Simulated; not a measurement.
Perfect supercell of ferroelectric LiNbO3. Calculation: PBE, PAW (plane waves to 420 eV).

The input as run:

Input:
```yaml
crystal:
  lattice:
    - [-2.59527671, 4.49515113, 0.0]
    - [5.19055343, 0.0, 0.0]
    - [0.0, 0.0, -14.0146927]
  atoms:
    - { symbol: Li, position: [0.0, 0.0, 0.2181291] }
    - { symbol: Li, position: [0.0, 0.0, 0.7181291] }
    - { symbol: Li, position: [0.3333333, 0.6666667, 0.3847958] }
    - { symbol: Li, position: [0.3333333, 0.6666667, 0.8847958] }
    - { symbol: Li, position: [0.6666667, 0.3333333, 0.0514624] }
    - { symbol: Li, position: [0.6666667, 0.3333333, 0.5514624] }
    - { symbol: Nb, position: [0.0, 0.0, 0.4992065] }
    - { symbol: Nb, position: [0.0, 0.0, 0.9992065] }
    - { symbol: Nb, position: [0.3333333, 0.6666667, 0.1658732] }
    - { symbol: Nb, position: [0.3333333, 0.6666667, 0.6658732] }
    - { symbol: Nb, position: [0.6666667, 0.3333333, 0.3325399] }
    - { symbol: Nb, position: [0.6666667, 0.3333333, 0.8325399] }
    - { symbol: O, position: [0.0091942, 0.3810213, 0.2702215] }
    - { symbol: O, position: [0.0091942, 0.6281729, 0.7702215] }
    - { symbol: O, position: [0.0384938, 0.3241391, 0.6035548] }
    - { symbol: O, position: [0.0384938, 0.7143546, 0.1035548] }
    - { symbol: O, position: [0.2856454, 0.3241391, 0.1035548] }
    - { symbol: O, position: [0.2856454, 0.9615062, 0.6035548] }
    - { symbol: O, position: [0.3425275, 0.047688, 0.9368881] }
    - { symbol: O, position: [0.3425275, 0.2948396, 0.4368881] }
    - { symbol: O, position: [0.3718271, 0.3810213, 0.7702215] }
    - { symbol: O, position: [0.3718271, 0.9908058, 0.2702215] }
    - { symbol: O, position: [0.6189787, 0.6281729, 0.2702215] }
    - { symbol: O, position: [0.6189787, 0.9908058, 0.7702215] }
    - { symbol: O, position: [0.6758609, 0.7143546, 0.6035548] }
    - { symbol: O, position: [0.6758609, 0.9615062, 0.1035548] }
    - { symbol: O, position: [0.7051604, 0.047688, 0.4368881] }
    - { symbol: O, position: [0.7051604, 0.6574725, 0.9368881] }
    - { symbol: O, position: [0.952312, 0.2948396, 0.9368881] }
    - { symbol: O, position: [0.952312, 0.6574725, 0.4368881] }
  supercell: [2, 2, 1]
basis:
  ecutwfc: 420
  ecutrho_ratio: 4
  xc_grid: 2
kpoints:
  mp_grid: { grid: [1, 1, 1] }
hamiltonian:
  xc: pbe
  dispersion: none
  pseudopotentials: { kind: paw }
scf:
  n_extra_bands: 32
  occupations: { method: fermi_dirac, width: 0.01 }
checkpoint:
  read: host.run
  write: host.mesh.run
  write_every: 1000
  write_wavefunctions: false
output:
  forces: true
  eigenvalues: true
  eigenstates:
    kpoints:
      - [0.0, 0.0, 0.0]
    e_range: [-4.5, 4.5]
    localisation: true
```

Output (later SCF tables left out, long numbers rounded):

```
WARN the atoms were moved onto the symmetric positions of the space group found under crystal.symmetry.tolerance 1.0e-5 (fractional …
WARN dft: RAYON_NUM_THREADS=8 ignored (pool sized by the plan → 8); use --threads N
Pseudopotentials: kind: paw
Pseudopotential: Li, paw, valence charge 3
Pseudopotential: Nb, paw, valence charge 13
Pseudopotential: O, paw, valence charge 6
Functional definition: PBE
Crystal: 120 atoms, lattice volume = 1307.981 Å³
Basis set: ecut = 420 eV, 25601 PW (Γ), exchange–correlation on 144×144×192 points (8 copies of the dense FFT grid, shifted against one another)
Bands: 440, of which v1, the nominal top of the filled ones, is band 408 counted from 1 (407 counted from 0)
Symmetry: 72 space group operations
Space group: R3c (ITA 161), of the structure as read, at distance tolerance 1.1e-4 Å
k-points: 1
Initial density: read from a saved state, or passed on in memory by an earlier SCF of this step, an earlier step, the calling program or the single point that …
Stability of the state it starts from, as read at its close in the unpolarized treatment …
Initial wavefunctions: pseudopotential atomic-orbital guess
Eigensolver: davidson (1 slots, one band per worker (no LLC map))
Functional: x = pbe(κ = 0.804, μ = 0.219515), c = pbe(β = 0.066725)
iter 1 solved again at ethr=9.38e-9 eV; its pass at ethr=3.10e-3 eV (dr2=7.65e-5 eV) is discarded
SCF iter   1: F=—  HF=-155153.760262 eV  |F-HF|=—  |Δ(HF+E_count)|=         —  Δρ=1.08e-6  dr2=1.38e-8  ethr=9.38e-9  ⟨swp⟩=4.0  Hψ=3232  notcnv=0
all-band conjugate gradients solve this SCF's bands
preconditioner: auto → Resta (q_TF=auto, 2.522 Å⁻¹)
SCF iter   2: F=-155153.760262 eV  HF=-155153.760262 eV  |F-HF|=6.49e-9  |Δ(HF+E_count)|=   1.06e-7  Δρ=6.96e-7  dr2=8.00e-9  ethr=1.69e-12  ⟨swp⟩=5.0  Hψ=1415  notcnv=0
SCF 1 converged in 2 iterations: F = -155153.760262 eV  dr2 = 8.00e-9
NSCF: frozen V_eff on 1 k-points
SCF converged after 2 iterations
Stability not checked: this state was not tested for a lower state beside it, because too few of the mixer's solves of this state at the end of the SCF gave a …
Free energy (F): -155153.760262 eV
Harris-Foulkes:  -155153.760262 eV  (|F-HF|=6.49e-9)
Internal energy: -155153.760262 eV  (E = F + TS)
E sigma→0 (E₀):  -155153.760262 eV
Fermi energy:    8.733830 eV
--- Per-component energies (eV) ---
  E_band       = -6528.357175
  E_kinetic    = 22597.103251
  E_local      = -52177.811747  (includes V_loc(G=0)·N_el)
  E_nonlocal   = 5402.081473
  E_hartree    = 17650.559137
  E_xc         = -9804.360408
  E_vxc        = -12244.647264  (∫ρ·V_xc dr)
  E_paw        = -85605.250621  (= ΣΔE_a)
  E_vpaw       = -5406.367269  (= ΣTr[D̂ρ^β])
  E_aug_tail   = 0.176982  (compensation charges beyond the density's cutoff)
  E_ewald      = -53216.258328
  E_smearing   = -0.000000  (= −TS)
  E_closure    = -0.000000  (closes the sum)
  Σ components = -155153.760262   (vs F -155153.760262, Δ=0.00e0)
  [band-id]    e_kinetic+e_local+e_nonlocal+2·e_hartree+e_vxc+e_vpaw+e_augmentation_tail = -6528.346300   (vs E_band -6528.357175, Δ=1.09e-2)
--- Forces (eV/Å), atoms counted from 1 ---
  atom   1  Li     0.00000000    -0.00000000     0.00056637
  atom   2  Li    -0.00000000    -0.00000000     0.00056637
  atom   3  Li    -0.00000000    -0.00000000     0.00056637
  atom   4  Li     0.00000000    -0.00000000     0.00056637
  atom   5  Li    -0.00000000    -0.00000000     0.00056637
  atom   6  Li     0.00000000    -0.00000000     0.00056637
  atom   7  Nb     0.00000000     0.00000000    -0.00075714
  atom   8  Nb    -0.00000000    -0.00000000    -0.00075714
  atom   9  Nb     0.00000000    -0.00000000    -0.00075714
  atom  10  Nb    -0.00000000    -0.00000000    -0.00075714
  atom  11  Nb    -0.00000000     0.00000000    -0.00075714
  atom  12  Nb     0.00000000     0.00000000    -0.00075714
  atom  13  O      0.00019489     0.00048274     0.00006412
  atom  14  O     -0.00019489     0.00048274     0.00006412
  atom  15  O     -0.00051551    -0.00007259     0.00006412
  atom  16  O      0.00051551    -0.00007259     0.00006412
  atom  17  O     -0.00032062    -0.00041015     0.00006412
  atom  18  O      0.00032062    -0.00041015     0.00006412
  atom  19  O      0.00019489     0.00048274     0.00006412
  atom  20  O     -0.00019489     0.00048274     0.00006412
  atom  21  O      0.00051551    -0.00007259     0.00006412
  atom  22  O     -0.00051551    -0.00007259     0.00006412
  atom  23  O      0.00032062    -0.00041015     0.00006412
  atom  24  O     -0.00032062    -0.00041015     0.00006412
  atom  25  O      0.00019489     0.00048274     0.00006412
  atom  26  O     -0.00019489     0.00048274     0.00006412
  atom  27  O      0.00051551    -0.00007259     0.00006412
  atom  28  O     -0.00051551    -0.00007259     0.00006412
  atom  29  O      0.00032062    -0.00041015     0.00006412
  atom  30  O     -0.00032062    -0.00041015     0.00006412
  atom  31  Li     0.00000000    -0.00000000     0.00056637
  atom  32  Li    -0.00000000    -0.00000000     0.00056637
  atom  33  Li    -0.00000000    -0.00000000     0.00056637
  atom  34  Li     0.00000000    -0.00000000     0.00056637
  atom  35  Li    -0.00000000    -0.00000000     0.00056637
  atom  36  Li     0.00000000     0.00000000     0.00056637
  atom  37  Nb     0.00000000     0.00000000    -0.00075714
  atom  38  Nb     0.00000000    -0.00000000    -0.00075714
  atom  39  Nb     0.00000000     0.00000000    -0.00075714
  atom  40  Nb    -0.00000000     0.00000000    -0.00075714
  atom  41  Nb    -0.00000000     0.00000000    -0.00075714
  atom  42  Nb     0.00000000     0.00000000    -0.00075714
  atom  43  O      0.00019489     0.00048274     0.00006412
  atom  44  O     -0.00019489     0.00048274     0.00006412
  atom  45  O     -0.00051551    -0.00007259     0.00006412
  atom  46  O      0.00051551    -0.00007259     0.00006412
  atom  47  O     -0.00032062    -0.00041015     0.00006412
  atom  48  O      0.00032062    -0.00041015     0.00006412
  atom  49  O      0.00019489     0.00048274     0.00006412
  atom  50  O     -0.00019489     0.00048274     0.00006412
  atom  51  O      0.00051551    -0.00007259     0.00006412
  atom  52  O     -0.00051551    -0.00007259     0.00006412
  atom  53  O      0.00032062    -0.00041015     0.00006412
  atom  54  O     -0.00032062    -0.00041015     0.00006412
  atom  55  O      0.00019489     0.00048274     0.00006412
  atom  56  O     -0.00019489     0.00048274     0.00006412
  atom  57  O      0.00051551    -0.00007259     0.00006412
  atom  58  O     -0.00051551    -0.00007259     0.00006412
  atom  59  O      0.00032062    -0.00041015     0.00006412
  atom  60  O     -0.00032062    -0.00041015     0.00006412
  atom  61  Li     0.00000000    -0.00000000     0.00056637
  atom  62  Li    -0.00000000    -0.00000000     0.00056637
  atom  63  Li    -0.00000000    -0.00000000     0.00056637
  atom  64  Li     0.00000000    -0.00000000     0.00056637
  atom  65  Li    -0.00000000    -0.00000000     0.00056637
  atom  66  Li     0.00000000    -0.00000000     0.00056637
  atom  67  Nb     0.00000000    -0.00000000    -0.00075714
  atom  68  Nb     0.00000000     0.00000000    -0.00075714
  atom  69  Nb     0.00000000     0.00000000    -0.00075714
  atom  70  Nb     0.00000000    -0.00000000    -0.00075714
  atom  71  Nb     0.00000000    -0.00000000    -0.00075714
  atom  72  Nb     0.00000000    -0.00000000    -0.00075714
  atom  73  O      0.00019489     0.00048274     0.00006412
  atom  74  O     -0.00019489     0.00048274     0.00006412
  atom  75  O     -0.00051551    -0.00007259     0.00006412
  atom  76  O      0.00051551    -0.00007259     0.00006412
  atom  77  O     -0.00032062    -0.00041015     0.00006412
  atom  78  O      0.00032062    -0.00041015     0.00006412
  atom  79  O      0.00019489     0.00048274     0.00006412
  atom  80  O     -0.00019489     0.00048274     0.00006412
  atom  81  O      0.00051551    -0.00007259     0.00006412
  atom  82  O     -0.00051551    -0.00007259     0.00006412
  atom  83  O      0.00032062    -0.00041015     0.00006412
  atom  84  O     -0.00032062    -0.00041015     0.00006412
  atom  85  O      0.00019489     0.00048274     0.00006412
  atom  86  O     -0.00019489     0.00048274     0.00006412
  atom  87  O      0.00051551    -0.00007259     0.00006412
  atom  88  O     -0.00051551    -0.00007259     0.00006412
  atom  89  O      0.00032062    -0.00041015     0.00006412
  atom  90  O     -0.00032062    -0.00041015     0.00006412
  atom  91  Li     0.00000000    -0.00000000     0.00056637
  atom  92  Li    -0.00000000    -0.00000000     0.00056637
  atom  93  Li    -0.00000000    -0.00000000     0.00056637
  atom  94  Li     0.00000000    -0.00000000     0.00056637
  atom  95  Li    -0.00000000    -0.00000000     0.00056637
  atom  96  Li     0.00000000    -0.00000000     0.00056637
  atom  97  Nb     0.00000000     0.00000000    -0.00075714
  atom  98  Nb     0.00000000     0.00000000    -0.00075714
  atom  99  Nb     0.00000000     0.00000000    -0.00075714
  atom 100  Nb    -0.00000000     0.00000000    -0.00075714
  atom 101  Nb     0.00000000     0.00000000    -0.00075714
  atom 102  Nb     0.00000000     0.00000000    -0.00075714
  atom 103  O      0.00019489     0.00048274     0.00006412
  atom 104  O     -0.00019489     0.00048274     0.00006412
  atom 105  O     -0.00051551    -0.00007259     0.00006412
  atom 106  O      0.00051551    -0.00007259     0.00006412
  atom 107  O     -0.00032062    -0.00041015     0.00006412
  atom 108  O      0.00032062    -0.00041015     0.00006412
  atom 109  O      0.00019489     0.00048274     0.00006412
  atom 110  O     -0.00019489     0.00048274     0.00006412
  atom 111  O      0.00051551    -0.00007259     0.00006412
  atom 112  O     -0.00051551    -0.00007259     0.00006412
  atom 113  O      0.00032062    -0.00041015     0.00006412
  atom 114  O     -0.00032062    -0.00041015     0.00006412
  atom 115  O      0.00019489     0.00048274     0.00006412
  atom 116  O     -0.00019489     0.00048274     0.00006412
  atom 117  O      0.00051551    -0.00007259     0.00006412
  atom 118  O     -0.00051551    -0.00007259     0.00006412
  atom 119  O      0.00032062    -0.00041015     0.00006412
  atom 120  O     -0.00032062    -0.00041015     0.00006412
  max |Σ_I F_I| component: 3.82e-5 eV/Å
--- Band table (eV) ---
  k-point 0: bands = [bands 397 to 418 of 440] ["6.8209", "6.8209", "6.8209", "6.8209", "6.8209", "6.8209", "6.8276", "6.8276", "6.8276", "6.8276", "6.9236", "6.9236", "10.5440", "10.5440", "10.6266", "10.6266", "10.6266", "10.7404", "10.7404", "10.7404", "10.7404", "10.7404"]
```
